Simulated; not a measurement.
Start from a 24-atom supercell of BeSe in the zinc blende structure (space group F-43m, No. 216; a = 5.1289 Å) at its relaxed geometry.

The values are results of PBEsol (PAW, no SOC), not measurements.

Before the change:

- Pressure = 0.0 GPa
- Gap of the supercell = 2.47 eV

Now apply this change: a neutral Se on a Be site (antisite), atoms relaxed at fixed cell, starting from a slightly rattled geometry.

Tabulated Pauling electronegativity and covalent radius: Be 1.57, 0.96 Å; Se 2.55, 1.20 Å.

What happens to the largest displacement of a host atom from its site in the perfect cell?

The largest displacement of a host atom from its site in the perfect cell amounts to 0.51 Å.

Estimate the effect on the pressure.

The pressure goes from zero to 4.0 GPa.

Predict the new gap of the supercell.

The gap of the supercell drops by 2.00 eV (2.47 eV → 0.47 eV).

What happens to the total moment of the cell?

The total moment of the cell amounts to 0.0 μB.

Other magnetic orders, which the real material may have, were not ruled out. In so small a cell the defect repeats every few ångströms: this is an ordered compound, not a dilute defect. Starting moments died away, wholly or in part, for Se on a Be site (antisite); another magnetic solution may exist. The defect cell is spin-polarised and ends with 0.0 μB.
